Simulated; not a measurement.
# A computed series for Mn3ZnN: response to strain

Take Mn₃ZnN in the anti-perovskite structure (space group Pm-3m, No. 221; a = 3.726 Å; ferromagnetic) as the base. Axes: x, y, z lie along the cube axes.

Strains are applied to the cell and any free atomic positions relax; under biaxial strain the out-of-plane vector relaxes too.

Level of theory: plane-wave PAW DFT at the PBEsol level (unnamed code 420 eV), no spin-orbit coupling.

Notes on the quantities. pressure: mean of the normal stresses, compression positive.

| case | volume per atom | space group | pressure |
|---|---|---|---|
| base | 10.35 Å³ | Pm-3m (No. 221) | 0.0 GPa |
| biaxial strain −1.49 %, plane normal [001], relaxed out of plane | 10.12 Å³ | P4/mmm (No. 123) | 6.0 GPa |
| uniaxial strain ε_yy = +0.98 % | 10.45 Å³ | P4/mmm (No. 123) | -2.2 GPa |
| uniaxial strain ε_zz = +3.21 % | 10.68 Å³ | P4/mmm (No. 123) | -6.5 GPa |
| tensor shear ε_yz = −2.87 % | 10.34 Å³ | Cmmm (No. 65) | 0.6 GPa |

The magnetic state is the one reached from the starting moments; the real material's order can differ, and small cells can't hold many antiferromagnetic ones. Without a gap, meshes like the base's 13×13×13 leave anisotropic stresses uncertain by several tenths of a GPa, and small strain energies with them. Whether these cells are dynamically stable was not tested.
